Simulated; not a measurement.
## HfO2, response to strain

Base system: HfO2 in the fluorite structure (space group Fm-3m, No. 225; a = 5.098 Å). Axes: x, y, z lie along the cube axes.

Strains are applied to the cell and any free atomic positions relax; under biaxial strain the out-of-plane vector relaxes too.

Computed with plane-wave PAW DFT at the PBE level (unnamed code 420 eV), no SOC.

Candidates:
(a) biaxial strain −1.00 %, plane normal [001], relaxed out of plane
(b) biaxial strain +0.50 %, plane normal [001], relaxed out of plane
(c) biaxial strain −0.50 %, plane normal [001], relaxed out of plane
(d) biaxial strain +2.50 %, plane normal [001], relaxed out of plane
(e) biaxial strain +1.00 %, plane normal [001], relaxed out of plane

Notes on the quantities. in-plane stress: mean in-plane stress (compression positive).

### Question
Order them by in-plane stress, highest first.

### Answer
(a) biaxial strain −1.00 %, plane normal [001], relaxed out of plane (+6.3 GPa), (c) biaxial strain −0.50 %, plane normal [001], relaxed out of plane (+3.1 GPa), (b) biaxial strain +0.50 %, plane normal [001], relaxed out of plane (-3.0 GPa), (e) biaxial strain +1.00 %, plane normal [001], relaxed out of plane (-5.9 GPa), (d) biaxial strain +2.50 %, plane normal [001], relaxed out of plane (-13.9 GPa)

Whether these cells are dynamically stable was not tested. This is not the structure that HfO2 has at room temperature and ambient pressure.
